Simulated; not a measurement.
Run on a single graphene sheet with vacuum (C, P6/mmm, 2 atoms in the cell): zone-centre phonon calculation.

Method: LDA (PW92), default PAW files made with PBE (plane waves).

```
C
1.0
    2.48037     0.00000     0.00000
   -1.24019     2.14806     0.00000
    0.00000     0.00000    20.09828
C
2
Direct
  0.66667   0.33333   0.00000
  0.33333   0.66667   0.00000
```

Reference input (self-consistent single point, DFT, LDA (PW92), plane waves, default PAW files made with PBE): basis.ecutwfc = 420 eV; kpoints.mp_grid.grid = 15 15 2; hamiltonian.xc = lda; hamiltonian.pseudopotentials = {kind: paw} (the program's default PAW files); scf.occupations.method = fermi_dirac; scf.occupations.width = 0.1 eV. This run's input differs from it in these lines:

Input:
```diff
@@ -17,7 +17,5 @@
 scf:
-  occupations: { method: fermi_dirac, width: 0.1 }
-output:
-  forces: true
-  eigenvalues: true
-  stress: true
+  occupations: { method: fermi_dirac, width: 0.5 }
+phonons:
+  method: dfpt
```

The program printed (abridged):

```
SCF iter   1: F=—  HF=-485.921936 eV  |F-HF|=—  |Δ(HF+E_count)|=         —  Δρ=2.88e-3  dr2=3.54e-3  ethr=1.77e-3  ⟨swp⟩=4.7  Hψ=8686  notcnv=0
all-band conjugate gradients solve this SCF's bands
preconditioner: auto → LDOS
SCF iter   2: F=—  HF=-485.922758 eV  |F-HF|=—  |Δ(HF+E_count)|=   8.23e-4  Δρ=4.35e-4  dr2=2.34e-4  ethr=4.43e-5  ⟨swp⟩=2.4  Hψ=3018  notcnv=0
SCF iter   3: F=—  HF=-485.922661 eV  |F-HF|=—  |Δ(HF+E_count)|=   9.70e-5  Δρ=1.03e-4  dr2=8.97e-6  ethr=2.93e-6  ⟨swp⟩=2.1  Hψ=1968  notcnv=0
SCF iter   4: F=—  HF=-485.922660 eV  |F-HF|=—  |Δ(HF+E_count)|=   1.09e-6  Δρ=8.56e-6  dr2=4.36e-8  ethr=1.12e-7  ⟨swp⟩=2.5  Hψ=2055  notcnv=0
SCF iter   5: F=—  HF=-485.922662 eV  |F-HF|=—  |Δ(HF+E_count)|=   1.49e-6  Δρ=7.01e-7  dr2=5.67e-10  ethr=5.44e-10  ⟨swp⟩=2.6  Hψ=2101  notcnv=0
SCF iter   6: F=-485.922662 eV  HF=-485.922662 eV  |F-HF|=3.01e-12  |Δ(HF+E_count)|=  4.59e-10  Δρ=5.13e-8  dr2=1.56e-12  ethr=1.00e-12  ⟨swp⟩=8.9  Hψ=10042  notcnv=0
SCF 1 converged in 6 iterations: F = -485.922662 eV  dr2 = 1.56e-12
DFPT response loops at Γ: preconditioner auto → none (partly filled bands, converged f_vac=0.791); β = 0.50; Broyden in place of MSR1
Free energy (F): -485.922662 eV
Internal energy: -485.817198 eV  (E = F + TS)
E sigma→0 (E₀):  -485.869930 eV
Entropy (-TS):   -0.105464 eV (-52.732 meV/atom)
Fermi energy:    -2.801201 eV
--- Phonons (Γ-DFPT): 2 representative perturbations + reference, on 128 of 450 k-points (Σ response iterations 6) ---
  k mesh reduced under 2 symmetry operations, with k and −k counted as one. Each operation leaves every solved perturbation unchanged …
  ASR residual: 7.356e-5 → 0.000e0 eV/Å²; symmetrization residual: 1.259e-6 eV/Å²
  ASR residual per site (eV/Å²): 7.36e-5 7.36e-5
  Γ frequencies (cm⁻¹): 0.00 0.00 0.00 893.47 1500.27 1500.27
  non-analytic LO–TO correction: not included (Born effective charges unavailable; polar crystals: no LO–TO splitting at Γ)
```

The run converged in 6 iterations. 

Summary of the result:
| Property | Value |
|---|---|
| Free energy E − TS (on the zero of these files) | -485.9227 eV |
| Fermi level (on the code's own zero) | -2.80 eV |
| Zone-centre frequencies (cm⁻¹; negative means imaginary) | 0, 0, 0, 893, 1500, 1500 |

The starting cell comes from a database of computed structures (which also holds hypothetical and non-ambient phases and stackings), without a prior relaxation at this level. Its lattice was rescaled by up to half a per cent. At this level the sheet is under in-plane tension, which lowers the in-plane mode at 1500 cm⁻¹, so this isn't the frequency of relaxed graphene. The broad smearing of 0.5 eV also affects this mode.
